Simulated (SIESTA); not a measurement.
A self-consistent single point of Li2O (Fm-3m, 3 atoms in the cell) with SIESTA.

Level of theory: LDA PW92, numerical atomic orbitals TZP, PseudoDojo LDA standard norm-conserving potentials (rewritten from UPF to PSML) run with SIESTA 5.4.2.

```xyz
3
Lattice="0.0000 2.3088 2.3088 2.3088 0.0000 2.3088 2.3088 2.3088 0.0000" Properties=species:S:1:pos:R:3 pbc="T T T"
Li     1.1544     1.1544     1.1544
Li     3.4633     3.4633     3.4633
O      0.0000     0.0000     0.0000
```

Reference input (self-consistent single point, DFT, GGA PBE, numerical atomic orbitals TZP, PseudoDojo PBE standard norm-conserving potentials (rewritten from UPF to PSML)): XC.functional = GGA; XC.authors = PBE; potentials = PseudoDojo PBE standard; PAO.BasisSize = TZP; PAO.EnergyShift = 0.01 Ry; MeshCutoff = 400 Ry; kgrid.MonkhorstPack = 12 12 12; OccupationFunction = FD; ElectronicTemperature = 116.05 K; PAO.Polarization.NonPerturbative = true; MaxSCFIterations = 150; SCF.Mixer.Method = Broyden. This run's input differs from it in these lines:

```diff
@@ -1,2 +1,2 @@
-# files in the folder: Li.psml O.psml (PseudoDojo PBE standard)
+# files in the folder: Li.psml O.psml (PseudoDojo LDA standard)
 SystemName  Li2O
@@ -23,4 +23,4 @@
 
-XC.functional                GGA
-XC.authors                   PBE
+XC.functional                LDA
+XC.authors                   PW92
 PAO.BasisSize                TZP
```

The program printed (abridged):

```
        iscf     Eharris(eV)        E_KS(eV)     FreeEng(eV)     dDmax    Ef(eV) dHmax(eV)
   scf:    1     -827.874969     -838.746940     -838.746940  0.957270-10.820319  6.150389
   scf:    2     -840.116684     -839.616653     -839.616653  0.093309-11.149882  1.467799
   scf:    3     -839.681929     -839.668620     -839.668620  0.030991-11.349500  0.311729
   scf:    4     -839.671764     -839.670759     -839.670759  0.028738-11.583240  0.131685
   scf:    5     -839.671175     -839.671186     -839.671186  0.003728-11.576027  0.023820
   [... 3 lines left out ...]
   scf:    9     -839.671207     -839.671207     -839.671207  0.000072-11.564989  0.000310
   scf:   10     -839.671207     -839.671207     -839.671207  0.000020-11.564825  0.000085
   scf:   11     -839.671207     -839.671207     -839.671207  0.000013-11.564785  0.000052
   scf:   12     -839.671207     -839.671207     -839.671207  0.000009-11.564778  0.000036
SCF Convergence by DM+H criterion
max |DM_out - DM_in|         :     0.0000090069
max |H_out - H_in|      (eV) :     0.0000357791
SCF cycle converged after 12 iterations

Using DM_out to compute the final energy and forces

siesta: E_KS(eV) =             -839.6712

siesta: E_KS - E_eggbox =      -839.6712

siesta: Atomic forces (eV/Ang):
     1   -0.000000   -0.000000   -0.000000
     2    0.000000    0.000000    0.000000
     3    0.000000    0.000000    0.000000
   Tot   -0.000000    0.000000   -0.000000
   Max    0.000000
   Res    0.000000    sqrt( Sum f_i^2 / 3N )
   Max    0.000000    constrained

Stress tensor Voigt[x,y,z,yz,xz,xy] (kbar):       77.23       77.23       77.23       -0.00       -0.00       -0.00
(Free)E + p*V (eV/cell)     -840.8578
Target enthalpy (eV/cell)     -839.6712

   [... lines left out ...]
siesta: FreeEng =      -839.671207
siesta: Cell volume =         24.615821 Ang**3
siesta:         -77.22948160        -77.22948160  kBar
   [... lines left out ...]
               3dx2-y2
   3  6.549   1.492  -0.190   0.408   1.505   1.505   1.505  -0.319  -0.319
             -0.319   0.420   0.420   0.420   0.006   0.006   0.002   0.006

              0.002

mulliken: Qtot =       12.000

Mulliken Atomic Populations:
Atom #   charge [q] valence [e]  Species
     1     0.274583    2.725417  Li
     2     0.274583    2.725417  Li
     3    -0.549167    6.549167  O
 Total     0.000000
```

The run converged in 12 iterations. Against the reference run the pressure goes from -0.56 to -7.72 GPa and the gap on the mesh goes from 5.121 to 4.947 eV.

The starting cell has typed, rounded lattice constants, without a prior relaxation at this level. Its lattice was rescaled by a random factor within 2.5 % of one. Values carry the incompleteness of an atom-centred basis. With a pressure of about -8 GPa the cell is away from its equilibrium volume at this level.

Cost on one core of a shared machine: roughly 2 min.
